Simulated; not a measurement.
Energy of CsCl-type BaO (model structure) less that of rock-salt BaO, by level of theory

No measured value is used here.

```csv
level (code),value (meV/atom)
LDA,225
PBE,323
PBEsol,260
```

Each level is taken at its own relaxed cell. The program's density-functional and Hartree–Fock values are scalar-relativistic unless marked +SOC, with PAW data made under PBE.

A model structure was made by putting elements into a prototype or built by hand; it is no filed structure, need not be a known phase, and can be a saddle point held by its symmetry.

The program is a code for electronic structure.
